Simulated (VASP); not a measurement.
KI: transverse stress against strain

KI (rock salt, Fm-3m, 46.388 Å³/atom and stress up to 0.01 GPa in the relaxed cell, cube axes along x, y and z) under an equal strain ε along x and y, with z held. PBE in VASP (plane waves, PAW), 480 eV, 8×8×8 Γ-centred mesh, Gaussian smearing 0.05 eV; ions are relaxed, or left where forces stay under 0.02 eV/Å, within the symmetry of each cell. Against the start cell, which lies near the measured one, the relaxed cell differs by 5.0 % in volume; the values below rest on it. Stress is positive for a compressed cell.

Here s stands for strain and y for stress zz.

| strain (%) | stress zz (GPa) |
|---|---|
| -3.00 | ? |
| -1.50 | 0.12 |
| -1.00 | 0.08 |
| -0.50 | 0.04 |
| 0.00 | 0.00 |
| 0.50 | -0.04 |
| 1.00 | -0.07 |
| 1.50 | -0.11 |

The 7 complete rows are fitted with a straight line, y against s. Means: s 0, y 0.003. About the means, the sum of products is -0.53500 and the sum of squares of s is 7.0000; the slope is their ratio. Least squares gives y = 0.003 - 0.0764·s. Residuals (row less fit): 0.002, 0.001, -0.001, -0.003, -0.005, 0.003, 0.002; standard error 0.003 (degrees of freedom: 5). The slope gives the elastic constant 2C12 = 7.6 ± 0.1 GPa (± standard error of the fit, which holds the terms cut off).

Problem. Estimate the missing y (s = -3.00); what did the run itself give?

Solution. y = 0.003 - 0.0764 × (-3.0) = 0.232 GPa. The calculation gives 0.245 GPa, a little above the prediction; part of the difference comes from fitting rows rounded to 0.01 GPa. The row lies outside the fitted rows, so this is an extrapolation. The scatter of the fitted rows lies at the last printed digit.

Spin-orbit coupling is left out, which can shift these values for the heavy elements here. Rows are the converged runs of the series near zero and its far end, less any whose ions stayed unrelaxed beside relaxed ones; series whose fitted rows scatter by over a few per cent of the range, as at a crossing or softening among them, aren't shown in this form. Most that stay on the fit to the last digits aren't either.
